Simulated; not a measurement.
A structure of Pd-slab on WS2 (a run towards one local minimum of the spacing) (WS2 trigonal-prismatic (1H); with S of the lower layer towards Pd of the upper; layers strained to one cell) off equilibrium:

```xyz
57
Lattice="8.3589 0.0000 0.0000 -4.1794 7.2390 0.0000 0.0000 0.0000 30.7780" Properties=species:S:1:pos:R:3 pbc="T T T"
S      1.7912     0.3447     9.0000
S      1.1941     3.4471     9.0000
S      0.5971     6.5496     9.0000
S      4.1794     2.4130     9.0000
S      3.5824     5.5154     9.0000
S      7.1647     1.3789     9.0000
S     -1.7912     4.4813     9.0000
W      0.5971     1.7236    10.5700
W      0.0000     4.8260    10.5700
W      3.5824     0.6894    10.5700
W      2.9853     3.7919    10.5700
W      2.3882     6.8943    10.5700
W      5.9706     2.7577    10.5700
W     -2.9853     5.8601    10.5700
S      1.7912     0.3447    12.1400
S      1.1941     3.4471    12.1400
S      0.5971     6.5496    12.1400
S      4.1794     2.4130    12.1400
S      3.5824     5.5154    12.1400
S      7.1647     1.3789    12.1400
S     -1.7912     4.4813    12.1400
Pd     1.3932     0.8043    15.0400
Pd     0.0000     3.2173    15.0400
Pd    -1.3932     5.6303    15.0400
Pd     4.1794     0.8043    15.0400
Pd     2.7863     3.2173    15.0400
Pd     1.3932     5.6303    15.0400
Pd     6.9657     0.8043    15.0400
Pd     5.5726     3.2173    15.0400
Pd     4.1794     5.6303    15.0400
Pd     1.3931     2.4130    17.2859
Pd     0.0000     4.8260    17.2859
Pd     2.7863     0.0000    17.2859
Pd     4.1794     2.4130    17.2859
Pd     2.7863     4.8260    17.2859
Pd     5.5726     0.0000    17.2859
Pd    -1.3932     2.4130    17.2859
Pd    -2.7863     4.8260    17.2859
Pd     0.0000     0.0000    17.2859
Pd     2.7863     1.6087    19.5318
Pd     1.3931     4.0217    19.5318
Pd     0.0000     6.4347    19.5318
Pd     5.5726     1.6087    19.5318
Pd     4.1794     4.0217    19.5318
Pd     2.7863     6.4347    19.5318
Pd     0.0000     1.6087    19.5318
Pd    -1.3932     4.0217    19.5318
Pd    -2.7863     6.4347    19.5318
Pd     1.3932     0.8043    21.7777
Pd     0.0000     3.2173    21.7777
Pd    -1.3932     5.6303    21.7777
Pd     4.1794     0.8043    21.7777
Pd     2.7863     3.2173    21.7777
Pd     1.3932     5.6303    21.7777
Pd     6.9657     0.8043    21.7777
Pd     5.5726     3.2173    21.7777
Pd     4.1794     5.6303    21.7777
```

Calculation: PBE+D3(BJ) (plane waves to 420 eV, PAW). Scalar-relativistic, without spin–orbit coupling. Its k-point mesh 5×5×1, Fermi–Dirac width 0.05 eV. A dipole correction is on.

### Question
What forces act on the atoms (eV/Å, in the order given)?

### Answer
| atom | Fx | Fy | Fz |
|---|---|---|---|
| S1 | 0.002 | 0.000 | -0.133 |
| S2 | 0.002 | 0.001 | -0.138 |
| S3 | -0.002 | 0.001 | -0.138 |
| S4 | 0.000 | 0.000 | -0.140 |
| S5 | -0.001 | -0.002 | -0.133 |
| S6 | -0.001 | 0.002 | -0.133 |
| S7 | 0.000 | -0.002 | -0.138 |
| W8 | 0.013 | -0.001 | 0.089 |
| W9 | 0.000 | 0.000 | 0.073 |
| W10 | -0.011 | 0.012 | 0.077 |
| W11 | 0.016 | 0.004 | 0.077 |
| W12 | -0.005 | 0.012 | 0.089 |
| W13 | -0.005 | -0.015 | 0.077 |
| W14 | -0.008 | -0.011 | 0.089 |
| S15 | -0.068 | 0.071 | 0.547 |
| S16 | -0.080 | -0.019 | 0.460 |
| S17 | 0.056 | -0.059 | 0.460 |
| S18 | 0.000 | 0.000 | 0.434 |
| S19 | 0.095 | 0.023 | 0.547 |
| S20 | -0.027 | -0.094 | 0.547 |
| S21 | 0.023 | 0.078 | 0.460 |
| Pd22 | 0.080 | -0.057 | -0.482 |
| Pd23 | 0.056 | 0.025 | -0.276 |
| Pd24 | -0.006 | -0.061 | -0.276 |
| Pd25 | 0.031 | 0.014 | -0.204 |
| Pd26 | -0.004 | -0.034 | -0.204 |
| Pd27 | -0.049 | 0.036 | -0.276 |
| Pd28 | 0.010 | 0.098 | -0.482 |
| Pd29 | -0.028 | 0.020 | -0.204 |
| Pd30 | -0.090 | -0.040 | -0.482 |
| Pd31 | 0.002 | -0.032 | 0.162 |
| Pd32 | 0.000 | 0.000 | 0.186 |
| Pd33 | 0.007 | -0.013 | 0.166 |
| Pd34 | 0.000 | 0.000 | 0.139 |
| Pd35 | -0.015 | 0.000 | 0.166 |
| Pd36 | 0.027 | 0.018 | 0.162 |
| Pd37 | 0.008 | 0.013 | 0.166 |
| Pd38 | -0.029 | 0.014 | 0.162 |
| Pd39 | 0.000 | 0.000 | 0.170 |
| Pd40 | -0.004 | -0.004 | -0.204 |
| Pd41 | -0.005 | 0.001 | -0.187 |
| Pd42 | 0.001 | -0.005 | -0.187 |
| Pd43 | 0.005 | -0.002 | -0.204 |
| Pd44 | -0.001 | 0.005 | -0.204 |
| Pd45 | -0.001 | 0.002 | -0.197 |
| Pd46 | 0.002 | 0.000 | -0.197 |
| Pd47 | 0.004 | 0.004 | -0.187 |
| Pd48 | -0.001 | -0.002 | -0.197 |
| Pd49 | 0.001 | 0.002 | 0.010 |
| Pd50 | 0.002 | -0.001 | 0.013 |
| Pd51 | -0.001 | -0.001 | 0.013 |
| Pd52 | -0.002 | 0.003 | 0.010 |
| Pd53 | 0.003 | 0.000 | 0.010 |
| Pd54 | 0.000 | 0.002 | 0.013 |
| Pd55 | -0.002 | 0.000 | 0.010 |
| Pd56 | -0.001 | -0.003 | 0.010 |
| Pd57 | 0.001 | -0.002 | 0.010 |
